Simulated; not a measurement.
# How the enthalpy of formation of BeS (model structure, started from the h-BN type, P6₃/mmc, No. 194, 4 atoms in the cell) moves with the method

No measured value is used here.

```tsv
level (code)	value (eV/atom)
PBE	-0.874
PBEsol	-0.856
PBE-D3(BJ)	[?]
```

**Question.** What belongs in the gaps?

**Answer.** 
- PBE-D3(BJ), value (eV/atom): -0.836

Each level is taken at its own relaxed cell. The program's density-functional and Hartree–Fock values are scalar-relativistic unless marked +SOC, with PAW data made under PBE.

A model structure was made by putting elements into a prototype or built by hand; it is no filed structure, need not be a known phase, and can be a saddle point held by its symmetry.
